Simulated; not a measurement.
The reference is SiC in the zinc blende structure (space group F-43m, No. 216; a = 4.380 Å). Axes: x, y, z lie along the cube axes.

Levels (PAW, earlier PAW set): PBE (420 eV, spin-orbit coupling left out); r2SCAN (500 eV, spin-orbit coupling left out).

Its gap is 1.37 eV with PBE and 1.72 eV with r2SCAN.

The change: biaxial strain −0.68 %, plane normal [001], relaxed out of plane (Cartesian); in-plane vectors clamped, the third vector and the atoms free.

With PBE the gap becomes 1.31 eV.

Question: If the r2SCAN correction stayed the same, what would the r2SCAN gap be, and what does the r2SCAN run give?

Answer: A rigid correction of +0.35 eV gives 1.66 eV. The r2SCAN run gives 1.65 eV, so the two effects roughly add.

Single points use the geometry relaxed with PBE. Stability against distortions was not tested.
